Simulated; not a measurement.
## Carrier properties of GaP under load (space group R3m)

Input:

```xyz
2
Lattice="0.0184 2.7188 2.7188 2.7188 0.0184 2.7188 2.7188 2.7188 0.0184" Properties=species:S:1:pos:R:3 pbc="T T T"
Ga     0.0027     0.0027     0.0027
P      1.3613     1.3613     1.3613
```

Calculation: PBE with spin-orbit coupling, rigid bands (plane waves, PAW). Condition of this run: biaxial stress in (111) of 1.4 GPa (compression positive) (the target of the relaxation). How the cell was made: cell and atoms relaxed with PBEsol, then loaded as said.

```json
{
  "band_gap": "1.50 eV",
  "electron conductivity mass (300 K, dilute)": "0.35 mₑ",
  "hole conductivity mass (300 K, dilute)": "0.45 mₑ",
  "effective density of states N_c (300 K)": "4.3e19 cm⁻³",
  "effective density of states N_v (300 K)": "1.3e19 cm⁻³",
  "density_of_states_mass_electrons": "1.43 mₑ",
  "density_of_states_mass_holes": "0.66 mₑ",
  "Seebeck coefficient, n-type 1e19 cm⁻³, 300 K": "-338 μV/K",
  "Seebeck coefficient, p-type 1e19 cm⁻³, 300 K": "300 μV/K",
  "best p-type power factor at 300 K for τ = 10 fs (best axis; densities from 1e16 to 1e21 cm⁻³ tried, whether or not they can be reached)": "14.0 μW/(cm·K²) at 3e20 cm⁻³"
}
```

Rigid bands; masses and Seebeck coefficients take one relaxation time τ for all states and one kind of carrier; polarons and phonon drag are left out. Geometry: cell and atoms relaxed with PBEsol.
